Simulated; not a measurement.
Here is the system:

```xyz
2
Lattice="0.0390 1.8381 1.8381 1.8381 0.0390 1.8381 1.8381 1.8381 0.0390" Properties=species:S:1:pos:R:3 pbc="T T T"
B     -0.0001    -0.0001    -0.0001
N      0.9289     0.9289     0.9289
```

All values below come from r2SCAN, rigid bands (plane waves, PAW, scalar-relativistic). Condition of this run: uniaxial stress along [111] of -27 GPa (compression positive) (the target of the relaxation). Cell: cell and atoms relaxed with PBEsol, then loaded as said.

Problem. What conductivity effective mass (n e² τ/σ_xx) do dilute holes have at 300 K along x, a cubic axis?

Solution. 0.66 mₑ, and the same along y and z. The mass is not isotropic: under this load holes are heavier along [111] than across it.

Problem. Predict the electron conductivity mass (n e² τ/σ_xx) at 300 K along the same axis.

Solution. 0.38 mₑ, and the same along y and z. Electrons are slightly lighter along [111] than across it.

Problem. And the band gap?

Solution. 4.90 eV at this level; semilocal functionals usually fall short of the measured gap.

Rigid bands, one relaxation time for all states, no polarons. Spin-orbit coupling is left out. Geometry: cell and atoms relaxed with PBEsol.
